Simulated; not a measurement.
Cost and result by functional for the adsorption energy of F on monolayer 1H WS2, one in a 3x3 cell, started at the site 'top S', in the program (plane waves, PAW). Single points on the PBE structure, on one kind of machine; costs are rough ratios of the slab run's core time (references not counted) to the cheapest single point. r2SCAN's cost holds its higher cutoff (500 against 420 eV). Differences are taken against r2SCAN for comparison alone: no measured value is at hand, so the table doesn't rank accuracy. The points keep PBE's geometry, so the relaxation of a polaron and the settling of charge on one site are left out.

Host crystal: monolayer 1H WS2, with a band gap (PBE, scalar-relativistic without spin-orbit coupling).

Slab: 28 atoms; k 2x2x1, smearing 0.01 eV, dipole-corrected; 1 atoms held, the rest relaxed; held to the part of the start's symmetry that mesh and held atoms allow; spin-polarised, ending with about 1.0 μB a cell; orders that need a larger cell were not tried, no spin-orbit, no U, no dispersion correction. At the end it is bonded to S. In PBE it is, or lies within 0.03 eV of, the lowest of the starts that converged. These notes are the PBE run's. RPBE: The program's check for a lower electronic state was not made. r2SCAN: The program's check for a lower electronic state was not made. Adsorption energies are against ½ F2(g). A negative adsorption energy means that the adsorbate is more stable on the surface than in its reference.

```csv
functional,relative cost,adsorption energy (eV),less r2SCAN (eV)
RPBE,1,-0.29,0.07
r2SCAN,2,-0.36,0.00
PBE (the relaxed run's value),–,-0.39,-0.03
```

The values span 0.10 eV, while the single points' costs differ by a factor of roughly 2. Differences are of unrounded values.

The program is an electronic-structure code.
